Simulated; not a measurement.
System: H vacancy in KMgH3 (Pm-3m) (charge state +1). The step: a nearby H atom hops onto the vacant site; the atom moves 2.60 Å along (-0.46, -0.46, 0.00) of the unit cell; the moving atom starts with neighbours Mg at 1.97, Mg at 2.09 Å and ends with Mg at 1.97, Mg at 2.09 Å. A PBE band (plane-wave PAW, the Γ point alone, 135 host sites, 23 SCF runs with any check of the saddle's order, static, no finite-size correction) gives a forward barrier of 0.30 eV. The saddle point's order was not checked, and it lies on a symmetry element of the cell, where a band can be held. The charge state is imposed; whether it is stable for some Fermi level was not computed. Forms of the defect that were not tried may lie lower.

Single points at the band's start and saddle point can refine it. Rough cost of one point, in units of the band's mean SCF on the same machine:

```
Level                                             Cost of one point
------------------------------------------------  -----------------
PBE, a 2×2×2 k-point mesh shifted by half a step            about 9
r2SCAN at 500 eV, the Γ point alone                         about 2
```

Which of these move the barrier by more than 0.1 eV, and how far does each move it?

Not one does. PBE, a 2×2×2 k-point mesh shifted by half a step: 0.00 eV; r2SCAN at 500 eV, the Γ point alone: +0.02 eV. Each functional is compared with PBE at the same k-points.

The program is a code for electronic structure.
